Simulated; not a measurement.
Substrate model: Si(100) 2x1 dimer surface, one row of 4 dimers, 5 layers, bottom layer H-capped and fixed, every top atom capped by H; cell 7.7 x 15.3 Å; two neighbouring H replaced by OH; about 5 Å thick over the host's atoms, 24 atoms held; the lower dihydride is canted and the layers over it are shifted sideways by a few tenths of an Å, alike in all states. Calculation: PBE-D3(BJ) (plane waves to 420 eV, PAW). Sampling: 2x1x1 k points. The slab states were run without spin polarisation. Slab thickness, cell and mesh are as stated and are not converged limits. Each barrier is the saddle point's height over the relaxed start (climbing-image NEB, finished by a saddle search where needed); no vibrational corrections are included. The program's default check of the saddle order raised no doubt, which doesn't prove first order. The ends were relaxed from one prepared geometry each.

Consider this step: the surface fragment of TMG exchanges a second ligand with a neighbouring O-H group. It starts from the surface left by an earlier step (TMG exchanges a ligand with a surface O-H group and alkane forms), after CH4 has left. Bonds to break: O(64)-H(65), Ga(a0)-C(a9). Bonds to form or keep: O(64)-Ga(a0), H(65)-C(a9).

Relaxed start, atoms near the reaction:

| atom | x (Å) | y (Å) | z (Å) |
|---|---|---|---|
| Si(1) | 1.685 | 4.495 | 7.590 |
| Si(5) | 1.065 | 6.402 | 6.357 |
| H(30) | 1.145 | 4.499 | 8.996 |
| H(31) | -3.048 | 4.480 | 9.000 |
| Si(32) | 1.679 | 8.304 | 7.605 |
| Si(34) | -3.517 | 8.301 | 7.692 |
| Si(36) | 1.043 | 10.226 | 6.408 |
| H(60) | 1.162 | 12.164 | 9.009 |
| O(62) | -2.845 | 8.202 | 9.167 |
| O(64) | 0.872 | 8.254 | 9.130 |
| H(65) | 1.187 | 7.518 | 9.684 |
| Ga(a0) | -1.328 | 8.543 | 10.207 |
| C(a5) | -1.026 | 10.461 | 10.416 |
| H(a6) | -1.870 | 10.922 | 10.944 |
| H(a7) | -0.100 | 10.654 | 10.971 |
| H(a8) | -0.946 | 10.931 | 9.429 |
| C(a9) | -0.952 | 6.904 | 11.222 |
| H(a10) | -0.037 | 6.981 | 11.823 |
| H(a11) | -1.790 | 6.697 | 11.902 |
| H(a12) | -0.867 | 6.052 | 10.534 |

### Question
Predict the barrier and the reaction energy of this step.

### Answer
Barrier 0.99 eV forward and 1.21 eV back, reaction energy -0.22 eV.

### Question
How long are the bonds that change, at the top of the path?

### Answer
```json
[
 {"pair": "O(64)-H(65)", "start (Å)": "0.97", "top (Å)": "1.25", "end (Å)": "2.64"},
 {"pair": "O(64)-Ga(a0)", "start (Å)": "2.47", "top (Å)": "2.06", "end (Å)": "1.82"},
 {"pair": "H(65)-C(a9)", "start (Å)": "2.71", "top (Å)": "1.41", "end (Å)": "1.10"},
 {"pair": "Ga(a0)-C(a9)", "start (Å)": "1.96", "top (Å)": "2.18", "end (Å)": "3.24"}
]
```

Here TMG is trimethylgallium.
